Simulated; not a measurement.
The starting structures come from a database of crystals and need not be the phases stable at ambient conditions.

**Evanescent states of Sr$_{2}$HN (R-3m, not sure to be the ambient phase, 4 atoms a cell, 19.2 Å³ an atom) along the normal of (101), indexed on hexagonal axes, not on the primitive rhombohedral cell**

These are PBEsol (plane waves, PAW) values and carry that method's errors.

The gap is the functional's own, uncorrected, and κ follows it; spin-orbit coupling is left out.

Energies count from the valence-band top; κ is the least over a 8×6 mesh across the current.

```json
[
 {"E (eV)": "0.05", "κ (1/Å)": "0.140", "where": "off Γ"},
 {"E (eV)": "0.15", "κ (1/Å)": "0.199", "where": "off Γ"},
 {"E (eV)": "0.25", "κ (1/Å)": "0.217", "where": "off Γ"},
 {"E (eV)": "0.35", "κ (1/Å)": "0.229", "where": "off Γ"},
 {"E (eV)": "0.45", "κ (1/Å)": "___", "where": "off Γ"},
 {"E (eV)": "0.55", "κ (1/Å)": "___", "where": "off Γ"},
 {"E (eV)": "0.65", "κ (1/Å)": "___", "where": "off Γ"},
 {"E (eV)": "0.75", "κ (1/Å)": "___", "where": "off Γ"},
 {"E (eV)": "0.85", "κ (1/Å)": "___", "where": "Γ"},
 {"E (eV)": "0.95", "κ (1/Å)": "___", "where": "Γ"},
 {"E (eV)": "1.05", "κ (1/Å)": "___", "where": "Γ"},
 {"E (eV)": "1.15", "κ (1/Å)": "___", "where": "Γ"},
 {"E (eV)": "1.25", "κ (1/Å)": "___", "where": "Γ"},
 {"E (eV)": "1.35", "κ (1/Å)": "0.189", "where": "Γ"},
 {"E (eV)": "1.45", "κ (1/Å)": "0.166", "where": "Γ"},
 {"E (eV)": "1.55", "κ (1/Å)": "0.135", "where": "Γ"},
 {"E (eV)": "1.65", "κ (1/Å)": "0.087", "where": "Γ"}
]
```

Problem. What belongs in the gaps?

Solution. 
- 0.45, κ (1/Å): 0.237
- 0.55, κ (1/Å): 0.243
- 0.65, κ (1/Å): 0.247
- 0.75, κ (1/Å): 0.250
- 0.85, κ (1/Å): 0.246
- 0.95, κ (1/Å): 0.241
- 1.05, κ (1/Å): 0.233
- 1.15, κ (1/Å): 0.222
- 1.25, κ (1/Å): 0.208
